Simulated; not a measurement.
# Fermi-surface data of PtNi (P4/mmm)

Data:

```yaml
crystal:
  lattice:
    - [2.68883, 0.00000, 0.00000]
    - [0.00000, 2.68883, 0.00000]
    - [0.00000, 0.00000, 3.55390]
  atoms:
    - { symbol: Ni, position: [0.50000, 0.50000, 0.50000] }
    - { symbol: Pt, position: [0.00000, 0.00000, 0.00000] }
```

Calculation: PBEsol, rigid bands (plane waves, PAW, scalar-relativistic). Geometry: cell and atoms relaxed with PBEsol. The run started spin-polarised and ended ferromagnetic.

density of states at the Fermi level: 3.09 states/(eV·cell), both spins
bare Sommerfeld coefficient: 3.6 mJ/(mol of atoms·K²)
Drude plasma energy: 7.2 (x), 7.2 (y), 6.8 (z) eV
root-mean-square Fermi velocity: 4.0e5 m/s
resistivity times τ: 9.4 (x), 9.4 (y), 10.4 (z) ×10⁻²² Ω·m·s
spin polarisation of the density of states: -0.54
spin polarisation of the conductivity (equal τ): -0.06

A metal at this level (no band gap); rigid bands, thermally averaged at 300 K, both spins. The ferromagnetic order is imposed at its 0 K moment, whatever the Curie temperature. Spin-orbit coupling is left out, which matters with elements this heavy. τ is one relaxation time for all states.

Computed structure with no diffraction record at hand here (it may be known, metastable or hypothetical): PtNi (P4/mmm).
